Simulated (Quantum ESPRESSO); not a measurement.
A working Quantum ESPRESSO input for MoF₄ (P1, 10 atoms in the cell) (DFT, PBEsol, plane waves, GBRV 1.5 ultrasoft (PBESOL) pseudopotentials):

```fortran
&CONTROL
    calculation = 'scf'
    outdir = './tmp'
    pseudo_dir = './'
    tprnfor = .true.
    tstress = .true.
/
&SYSTEM
    ibrav = 0
    nat = 10
    ntyp = 2
    ecutwfc = 40
    ecutrho = 320
    occupations = 'smearing'
    smearing = 'gaussian'
    degauss = 0.00147
    nspin = 2
    starting_magnetization(1) = 0.143
/
&ELECTRONS
    conv_thr = 1.0e-11
    mixing_beta = 0.3
/
ATOMIC_SPECIES
Mo    95.9500  mo_pbesol_v1.uspp.F.UPF
F     18.9984  f_pbesol_v1.4.uspp.F.UPF
CELL_PARAMETERS {angstrom}
   5.1164140000     0.0000000000     0.0000000000
  -0.0017750000     5.3827180000     0.0000000000
  -2.2913000000    -2.5766080000     5.4362010000
ATOMIC_POSITIONS {bohr}
Mo    9.3767752238    4.5856840889    0.2749036349
Mo    5.1053387833    9.6700729592    0.2620624711
F     2.8158571531    2.2120453287    8.3519956717
F     7.6193637955    7.3710377428    2.5755265432
F     2.0923704634    1.7593900737    1.7450627972
F     2.7233315599    6.8516727954    1.7544111645
F    -2.4524083671   -0.2308209712    7.6632983742
F    -1.3932829938    4.8572317383    7.6457316621
F     3.0104900706   -2.8676581791    8.3603167458
F     6.8600637406    2.2741114595    2.5871349552
K_POINTS {automatic}
4 4 3  0 0 0
```

The run converged in 16 iterations: free energy E − TS -9077.1850 eV; top of the valence band (on the code's own zero) 4.21 eV; gap on the k-point mesh 0.59 eV; pressure -12.27 GPa; largest force (vector length) 2.012 eV/Å; size of the cell's spin moment 4.00 μB. Each of these slips is then made, one at a time:

(1)
```diff
-    ecutwfc = 40
-    ecutrho = 320
```

(2)
```diff
-    nat = 10
+    nat = 11
+Mo    5.3069070340    9.5453417211   -0.0323083682
```

Predict the outcome of each change.


(1) No plane-wave cutoff. The program stopped before any SCF iteration.
```
Error in routine set_cutoff (1):
ecutwfc not set
```

(2) One atom entered twice. The run converged in 28 iterations without an error; against the sound input the pressure goes from -12.27 to 4959 GPa, the gap on the mesh goes from 0.594 to 0.055 eV and the size of the net moment goes from 0.40 to 0.18 μB/atom.

The starting cell comes from a database of computed structures (which also holds hypothetical and non-ambient phases and stackings), without a prior relaxation at this level. Its lattice was rescaled by a random factor within 2.5 % of one. The magnetic order is the one reached from the typed start; others were not searched systematically. In the base run, with a pressure of about -12 GPa the cell is away from its equilibrium volume at this level. In the base run, forces exceed 1 eV/Å.

Left out of this page: 4 runs of the series outside the window shown, repeating another row's setting, or not comparable.
